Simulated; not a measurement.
Bi2SiO5 (Cmc2₁, No. 36, 16 atoms in the cell; start mp-28144) was calculated with dielectric-dependent PBEsol hybrid (PAW).

Settings: plane-wave cutoff 460 eV, 4×4×4 k mesh, Fermi–Dirac smearing 0.01 eV, exact-exchange fraction 0.200 as found, scalar-relativistic PAW data made under PBE.

Cell (relaxed with PBEsol):

```cif
data_Bi8O20Si4
_chemical_formula_sum 'Si4 Bi8 O20'
_space_group_name_H-M_alt 'Cmc21'
_space_group_IT_number 36
_space_group_name_Hall 'C 2c -2'
_cell_length_a 15.17092
_cell_length_b 5.48079
_cell_length_c 5.32693
_cell_angle_alpha 90.000
_cell_angle_beta 90.000
_cell_angle_gamma 90.000
loop_
_atom_site_label
_atom_site_type_symbol
_atom_site_symmetry_multiplicity
_atom_site_Wyckoff_symbol
_atom_site_fract_x
_atom_site_fract_y
_atom_site_fract_z
_atom_site_occupancy
Si1 Si 4 a 0.00000 0.32110 0.30037 1
Bi1 Bi 8 b 0.33460 0.27906 0.24487 1
O1 O 8 b 0.25050 0.00915 0.01520 1
O2 O 8 b 0.09191 0.17386 0.32461 1
O3 O 4 a 0.00000 0.46926 0.02827 1
```
(The calculation used a cell of 16 atoms; values per cell refer to that cell.)

Task: Predict the band gap and smallest direct gap on the k points sampled.

Result: 
* **band gap**: 4.21 eV (on the SCF k mesh)
* **smallest direct gap on the k points sampled**: 4.23 eV

Note: cell and atoms aren't relaxed at this level (largest force component 0.42 eV/Å, pressure -3.8 GPa).

Spin–orbit coupling is not included; with these elements it can move the gap by several tenths of an eV or more.

The computed numbers hold no vibrational or temperature effects.

The result took about 27 core-minutes (a rough figure).

A start named mp-… is a Materials Project structure, which need not be a measured phase.

The program is a first-principles code.
